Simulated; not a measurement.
The starting structures come from a database of crystals and need not be the phases stable at ambient conditions.

 Where the default PAW files enter, the runs use the earlier of the program's two default sets.

# Evanescent states of BaO$_{2}$ (I4/mmm, not sure to be the ambient phase, 3 atoms a cell, 16.9 Å³ an atom, -4 GPa at this level) along the normal of (001)

All values below come from PBEsol (plane waves, PAW).

The gap is the functional's own. No spin-orbit coupling. Mid-gap values are interpolated on the energy grid.

Energies count from the valence-band top; κ is the least over a 8×8 mesh across the current.

| E (eV) | κ (1/Å) | where |
|---|---|---|
| 0.06 | 0.143 | Γ |
| 0.17 | 0.245 | Γ |
| 0.28 | 0.302 | off Γ |
| 0.39 | 0.330 | off Γ |
| 0.49 | 0.335 | off Γ |
| 0.60 | ? | off Γ |
| 0.71 | ? | off Γ |
| 0.82 | ? | off Γ |
| 0.94 | ? | off Γ |
| 1.04 | ? | off Γ |
| 1.16 | ? | off Γ |
| 1.26 | ? | off Γ |
| 1.38 | ? | off Γ |
| 1.49 | ? | off Γ |
| 1.59 | ? | off Γ |
| 1.71 | 0.268 | off Γ |
| 1.81 | 0.258 | off Γ |
| 1.93 | 0.248 | off Γ |
| 2.04 | 0.223 | Γ |
| 2.15 | 0.071 | Γ |

Problem. Some entries are withheld; supply them.

Solution. 
- 0.60, κ (1/Å): 0.332
- 0.71, κ (1/Å): 0.327
- 0.82, κ (1/Å): 0.323
- 0.94, κ (1/Å): 0.318
- 1.04, κ (1/Å): 0.312
- 1.16, κ (1/Å): 0.306
- 1.26, κ (1/Å): 0.300
- 1.38, κ (1/Å): 0.293
- 1.49, κ (1/Å): 0.285
- 1.59, κ (1/Å): 0.277
